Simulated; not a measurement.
# How far to go with the plane-wave cutoff: PbI₂ (P3m1, 6 atoms in the cell)

```
PbI2
1.0
    4.64093     0.00000     0.00000
   -2.32046     4.01916     0.00000
    0.00000     0.00000    14.62399
Pb I
2 4
Direct
  0.66667   0.33333   0.50352
  0.33333   0.66667   0.00010
  0.66667   0.33333   0.87135
  0.33333   0.66667   0.37135
  0.00000   0.00000   0.12855
  0.00000   0.00000   0.62855
```

Level of theory: LDA (PW92), default PAW files made with PBE (plane waves).

Base settings: basis.ecutwfc = 420 eV; kpoints.mp_grid.grid = 5 5 1; hamiltonian.xc = lda; hamiltonian.pseudopotentials = {kind: paw} (the program's default PAW files); scf.occupations.method = fermi_dirac; scf.occupations.width = 0.02 eV.

The second cell is the first with its lattice scaled by 0.98.

The mesh stays at the base's, so the ladder's end is converged at best in this setting alone.

The first pressure column holds the program's estimate of the finite-basis (Pulay) stress, which hides part of the cutoff error; the other is without it.

Only quantities that move along the ladder and can be compared are tabulated.

The count of work is k-points × plane waves × bands × iterations; it is no time. 

The starting cell comes from a database of computed structures (which also holds hypothetical and non-ambient phases and stackings), without a prior relaxation at this level. Its lattice was rescaled by up to half a per cent. One atom was moved a little off its site on purpose, which lowers the symmetry to the P3m1 given above.

```tsv
basis.ecutwfc	free energy less the last step's (meV/atom)	energy of the compressed cell less the first (meV/atom)	pressure (GPa)	pressure without the Pulay estimate (GPa)	largest difference of a force vector from the last step's (eV/Å)	count of work / last
145 eV	76888.58	-660.86	2.56	-1073.94	2.796	0.061
170 eV	27297.07	-273.78	-4.51	-458.98	0.519	0.078
190 eV	11798.67	-188.93	-0.05	-225.36	0.338	0.092
210 eV	4876.51	36.73	-1.90	-107.10	0.118	0.097
230 eV	2058.76	-51.36	-1.95	-52.46	0.065	0.11
250 eV	800.67	-33.55	-2.40	-24.73	0.033	0.14
295 eV	77.57	-27.64	-2.27	-5.32	0.005	0.16
335 eV	7.12	-26.94	-2.24	-2.56	0.001	0.19
380 eV	2.25	-27.07	-2.24	-2.25	0.000	0.23
420 eV	1.52	-27.06	-2.24	-2.27	0.000	0.27
460 eV	0.71	-27.06	-2.24	-2.26	0.000	0.31
505 eV	0.35	-27.06	-2.24	-2.25	0.000	0.36
565 eV	0.24	-27.07	-2.24	-2.25	0.000	0.41
630 eV	0.11	-27.07	-2.24	-2.25	0.000	0.50
735 eV	0.04	-27.07	-2.24	-2.24	0.000	0.62
840 eV	0.02	-27.07	-2.24	-2.24	0.000	0.75
1010 eV	0.00	-27.07	-2.24	-2.24	0.000	1.0
```

Coarsest basis.ecutwfc that holds the forces within 0.005 eV/Å of the last step, with all finer ones: 335 eV, at 0.19 of the last step's count of work; the step before is only just over that limit.

Coarsest basis.ecutwfc that holds the pressure without the Pulay estimate within 0.1 GPa of the last step, with all finer ones: 380 eV, at 0.23 of the last step's count of work; the step before is off by 0.31 GPa.

Coarsest basis.ecutwfc that holds the pressure within 0.05 GPa of the last step, with all finer ones: 295 eV, at 0.16 of the last step's count of work; the step before is off by 0.16 GPa.

The energy difference between the two cells stays within 1 meV/atom of the last step's from 295 eV on, the total only from 460 eV on: much of the error is common to both cells and cancels.

At the lowest cutoff the pressure without the Pulay estimate lies 1070 GPa under the last step's, the usual sign of Pulay stress in an incomplete plane-wave basis.

Keys are those of the program.
